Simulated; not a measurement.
Cell and atoms of amorphous Si$_{24}$O$_{49}$Mg: The frame is taken from the quench, at a set temperature of 300 K (mean kinetic temperature of the stretch 360 K), run with the CHGNet potential and a short-range wall. O atoms were pushed apart under 1.9 Å during the dynamics, to hinder bonds among them. The volume is set by the preparation, not predicted. It is a model cell: composition and starting density were chosen by hand, and all elements were melted together. The stretch lasted under a few ps.

```xyz
74
Lattice="10.3563 0.0000 0.0000 0.0000 10.3563 0.0000 0.0000 0.0000 10.3563" Properties=species:S:1:pos:R:3 pbc="T T T"
Si     8.9286     2.8114     0.0217
Si     2.5885     0.8137     1.4234
Si     5.5879     7.6812     5.0405
Si     8.2538     0.0051     9.2469
Si     1.6668     2.9964     9.9149
Si     5.5061     5.9336     9.1658
Si     2.6309     5.9103     9.3075
Si     4.1221     6.0842     1.3409
Si     1.3964     5.3798     2.8844
Si     3.5928     2.1689     7.7793
Si     6.9485     6.8968     2.6274
Si     8.8637     8.9816     1.4625
Si     8.1038     4.9598     8.0919
Si     0.1123     6.8191     7.5775
Si     3.5847     9.4047     3.5303
Si     0.8960     8.2189     3.0124
Si     0.4727     9.9417     7.7197
Si    10.2698     0.4601     2.9861
Si     2.4042     0.5464     5.7538
Si     9.6960     4.5278     5.6911
Si     9.0760     4.5705     2.4899
Si     1.0041     2.7978     4.5032
Si     5.8916     8.6960     8.0387
Si     3.4413    10.2937     9.1717
O      4.4514     6.6434     5.4057
O      0.1647     5.8556     6.2216
O      2.2524     1.8227     4.8219
O      5.9775     8.3429     6.4891
O      8.4518     3.9612     9.2919
O      8.7154     3.2276     1.6132
O      2.1720     4.5270     9.9702
O      9.3015     4.5580     4.1287
O     10.2735     8.1471     1.7416
O      1.5936     4.0370     3.6860
O      8.2201     1.4438    10.0463
O      8.9190     9.2191    10.2157
O      0.3238     3.2932     5.8677
O      5.0580     8.8470     3.9430
O      0.1360     2.7164    10.1804
O      6.5078     5.1346     8.1325
O      0.0373     8.3942     7.3930
O      1.0292     0.5990     1.8574
O      4.0624     5.7443     8.4187
O      3.2701     6.9152     0.1743
O      5.1114     5.2866     0.2560
O      1.8432    10.1326     8.5476
O      6.0748     7.4057     9.0302
O      1.4418     6.4884     8.3683
O      5.3548     6.7363     2.2457
O      0.3607     9.4774     3.9287
O      2.5017     8.4706     2.6757
O      9.0133     6.3331     8.2233
O      3.5412     0.8388     6.8506
O      7.5105     8.1887     1.8387
O      3.0187     9.9697     0.4102
O      6.8521     9.9373     8.5141
O     10.2315     1.8973     3.6973
O      0.9419     6.7349     3.7022
O      2.8770     9.5197     5.0081
O      3.5578     0.4847     2.7192
O      9.4306     0.2894     8.1980
O      2.0935     2.5637     8.3719
O      6.9222     7.0953     4.2074
O      8.8524    10.3499     2.3376
O      4.2264     1.3346     9.0680
O      2.6033     2.2001     0.6106
O      4.3317     3.3222     6.9691
O      2.9836     5.4148     2.2788
O      0.9044     0.3821     6.3434
O      4.3407     9.0730     8.5065
O      8.3841     4.3001     6.6382
O      7.8648     5.5910     2.1645
O      0.1577     5.1290     1.9339
Mg     4.3536     5.0610     6.4199
```

Method: PBE, scalar-relativistic without spin-orbit coupling (plane waves to 420 eV, PAW). Sampling: the zone centre alone; Fermi-Dirac width 0.02 eV; no spin polarisation.

**Question.** What static pressure (without the ions' kinetic part) does the frame have on this sampling and cutoff?

**Answer.** 2.89 GPa

**Question.** Give the forces on the atoms.

**Answer.** 
```json
[
 {"atom": "Si1", "Fx": "-0.94", "Fy": "1.86", "Fz": "0.15"},
 {"atom": "Si2", "Fx": "0.07", "Fy": "-1.92", "Fz": "0.27"},
 {"atom": "Si3", "Fx": "-0.75", "Fy": "0.49", "Fz": "-0.85"},
 {"atom": "Si4", "Fx": "0.37", "Fy": "0.48", "Fz": "0.07"},
 {"atom": "Si5", "Fx": "1.43", "Fy": "-0.46", "Fz": "-1.69"},
 {"atom": "Si6", "Fx": "-0.17", "Fy": "-1.10", "Fz": "0.02"},
 {"atom": "Si7", "Fx": "1.12", "Fy": "1.46", "Fz": "0.64"},
 {"atom": "Si8", "Fx": "0.95", "Fy": "0.89", "Fz": "0.00"},
 {"atom": "Si9", "Fx": "2.66", "Fy": "1.55", "Fz": "-0.07"},
 {"atom": "Si10", "Fx": "0.55", "Fy": "1.10", "Fz": "-0.08"},
 {"atom": "Si11", "Fx": "-0.64", "Fy": "-0.92", "Fz": "-1.26"},
 {"atom": "Si12", "Fx": "0.35", "Fy": "-0.81", "Fz": "-0.38"},
 {"atom": "Si13", "Fx": "1.06", "Fy": "0.02", "Fz": "0.08"},
 {"atom": "Si14", "Fx": "-2.09", "Fy": "-1.16", "Fz": "-1.31"},
 {"atom": "Si15", "Fx": "-0.72", "Fy": "-0.24", "Fz": "0.52"},
 {"atom": "Si16", "Fx": "1.78", "Fy": "0.22", "Fz": "1.09"},
 {"atom": "Si17", "Fx": "0.36", "Fy": "0.77", "Fz": "-1.07"},
 {"atom": "Si18", "Fx": "0.12", "Fy": "-0.91", "Fz": "1.15"},
 {"atom": "Si19", "Fx": "-0.33", "Fy": "-1.98", "Fz": "0.06"},
 {"atom": "Si20", "Fx": "-0.82", "Fy": "1.56", "Fz": "1.15"},
 {"atom": "Si21", "Fx": "-0.45", "Fy": "0.24", "Fz": "-0.21"},
 {"atom": "Si22", "Fx": "0.15", "Fy": "-1.93", "Fz": "-0.04"},
 {"atom": "Si23", "Fx": "-1.91", "Fy": "0.87", "Fz": "1.47"},
 {"atom": "Si24", "Fx": "-1.76", "Fy": "-3.17", "Fz": "0.18"},
 {"atom": "O25", "Fx": "0.02", "Fy": "-1.21", "Fz": "-0.20"},
 {"atom": "O26", "Fx": "-0.19", "Fy": "0.39", "Fz": "-0.05"},
 {"atom": "O27", "Fx": "0.30", "Fy": "1.39", "Fz": "-1.19"},
 {"atom": "O28", "Fx": "1.15", "Fy": "0.48", "Fz": "-0.33"},
 {"atom": "O29", "Fx": "0.22", "Fy": "-0.68", "Fz": "1.29"},
 {"atom": "O30", "Fx": "-0.20", "Fy": "0.19", "Fz": "-0.11"},
 {"atom": "O31", "Fx": "-0.37", "Fy": "0.73", "Fz": "0.40"},
 {"atom": "O32", "Fx": "-0.95", "Fy": "-0.15", "Fz": "-1.05"},
 {"atom": "O33", "Fx": "-1.04", "Fy": "0.02", "Fz": "-0.76"},
 {"atom": "O34", "Fx": "0.44", "Fy": "-1.06", "Fz": "1.18"},
 {"atom": "O35", "Fx": "-1.56", "Fy": "-1.40", "Fz": "0.03"},
 {"atom": "O36", "Fx": "-0.92", "Fy": "0.20", "Fz": "0.11"},
 {"atom": "O37", "Fx": "0.56", "Fy": "-0.66", "Fz": "0.64"},
 {"atom": "O38", "Fx": "0.08", "Fy": "-0.01", "Fz": "-0.08"},
 {"atom": "O39", "Fx": "1.21", "Fy": "-0.20", "Fz": "-0.15"},
 {"atom": "O40", "Fx": "-1.10", "Fy": "0.09", "Fz": "0.41"},
 {"atom": "O41", "Fx": "0.22", "Fy": "0.53", "Fz": "-0.21"},
 {"atom": "O42", "Fx": "0.64", "Fy": "0.06", "Fz": "-0.92"},
 {"atom": "O43", "Fx": "-1.99", "Fy": "0.07", "Fz": "-1.55"},
 {"atom": "O44", "Fx": "-1.35", "Fy": "-0.50", "Fz": "-0.63"},
 {"atom": "O45", "Fx": "1.07", "Fy": "-0.81", "Fz": "0.09"},
 {"atom": "O46", "Fx": "0.69", "Fy": "-0.54", "Fz": "1.28"},
 {"atom": "O47", "Fx": "1.00", "Fy": "0.86", "Fz": "0.51"},
 {"atom": "O48", "Fx": "1.88", "Fy": "-0.46", "Fz": "1.49"},
 {"atom": "O49", "Fx": "-1.02", "Fy": "-0.34", "Fz": "-0.61"},
 {"atom": "O50", "Fx": "-0.48", "Fy": "0.56", "Fz": "-0.53"},
 {"atom": "O51", "Fx": "0.29", "Fy": "-0.11", "Fz": "0.09"},
 {"atom": "O52", "Fx": "0.06", "Fy": "-0.11", "Fz": "0.45"},
 {"atom": "O53", "Fx": "-0.13", "Fy": "-0.24", "Fz": "-0.95"},
 {"atom": "O54", "Fx": "0.18", "Fy": "-0.05", "Fz": "-0.12"},
 {"atom": "O55", "Fx": "1.01", "Fy": "0.60", "Fz": "-1.49"},
 {"atom": "O56", "Fx": "0.79", "Fy": "-0.16", "Fz": "0.31"},
 {"atom": "O57", "Fx": "-0.18", "Fy": "0.48", "Fz": "0.61"},
 {"atom": "O58", "Fx": "0.46", "Fy": "-0.33", "Fz": "-0.01"},
 {"atom": "O59", "Fx": "-0.12", "Fy": "1.15", "Fz": "0.13"},
 {"atom": "O60", "Fx": "0.43", "Fy": "0.55", "Fz": "0.05"},
 {"atom": "O61", "Fx": "1.13", "Fy": "-0.08", "Fz": "-0.99"},
 {"atom": "O62", "Fx": "-0.24", "Fy": "0.40", "Fz": "0.28"},
 {"atom": "O63", "Fx": "0.04", "Fy": "0.22", "Fz": "2.06"},
 {"atom": "O64", "Fx": "-0.08", "Fy": "0.63", "Fz": "-0.05"},
 {"atom": "O65", "Fx": "0.76", "Fy": "1.04", "Fz": "0.29"},
 {"atom": "O66", "Fx": "0.18", "Fy": "0.71", "Fz": "1.03"},
 {"atom": "O67", "Fx": "-0.35", "Fy": "-0.75", "Fz": "0.60"},
 {"atom": "O68", "Fx": "-0.71", "Fy": "0.30", "Fz": "0.13"},
 {"atom": "O69", "Fx": "-0.73", "Fy": "-0.63", "Fz": "0.40"},
 {"atom": "O70", "Fx": "-0.04", "Fy": "0.79", "Fz": "0.01"},
 {"atom": "O71", "Fx": "0.19", "Fy": "-0.02", "Fz": "-0.62"},
 {"atom": "O72", "Fx": "-0.72", "Fy": "0.88", "Fz": "0.42"},
 {"atom": "O73", "Fx": "-1.09", "Fy": "-0.45", "Fz": "-1.86"},
 {"atom": "Mg74", "Fx": "0.16", "Fy": "0.73", "Fz": "0.27"}
]
```
(forces in eV/Å)
